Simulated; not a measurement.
## Molecules adsorbed on alpha-Al2O3(0001), fully hydroxylated

Substrate model: alpha-Al2O3(0001), fully hydroxylated, (sqrt3 x sqrt3)R30 cell, 3 oxygen layers, lowest OH layer fixed; cell 8.3 x 8.3 Å at 120°; about 4 Å thick over the host's atoms, 18 atoms held. Computed with PBE-D3(BJ) (plane waves to 420 eV, PAW). Energies are static, against the free molecule and the relaxed surface, one molecule a surface cell, each from one prepared geometry; negative means bound. Cells are small and meshes coarse, so shifts of a tenth of an eV are possible. Spin was allowed only where an open shell was expected (on metallic slabs mostly not); no spin-orbit coupling or Hubbard U.

```json
[
 {"molecule": "TMI", "D3 part (eV)": "-0.77", "adsorption energy (eV)": "-1.05"},
 {"molecule": "TaCl5", "D3 part (eV)": "-1.02", "adsorption energy (eV)": "-1.13"},
 {"molecule": "AlCl3", "D3 part (eV)": "-0.66", "adsorption energy (eV)": "-1.48"},
 {"molecule": "B2H6", "D3 part (eV)": "-0.34", "adsorption energy (eV)": "-0.45"},
 {"molecule": "BF3", "D3 part (eV)": "-0.29", "adsorption energy (eV)": "-0.57"},
 {"molecule": "SnMe4", "D3 part (eV)": "-0.57", "adsorption energy (eV)": "-0.55"},
 {"molecule": "Si2Cl6", "D3 part (eV)": "-0.56", "adsorption energy (eV)": "?"}
]
```

Task: Fit the adsorption energy against its dispersion part for the complete rows, predict the missing entry, and say how much of the binding the dispersion term explains on this surface.

Result: Means: D3 part -0.608, adsorption energy -0.872 eV; sum of products of deviations 0.3881, sum of squared deviations of the D3 part 0.3731; slope 1.04, intercept -0.24 eV, scatter 0.27 eV (root mean square). Prediction: 1.04 x (-0.56) + (-0.24) = -0.82 eV; computed: -0.50 eV, a miss of 0.32 eV. The scatter is smaller than the spread of the energies (0.37 eV) but still large, so the dispersion part explains only part of the differences here. Its share of the binding itself runs from less than half for AlCl3 to all of it for SnMe4 and Si2Cl6.

Here TMI is trimethylindium; SnMe4 is tetramethyltin; AlCl3 is the monomer; TaCl5 is the monomer.
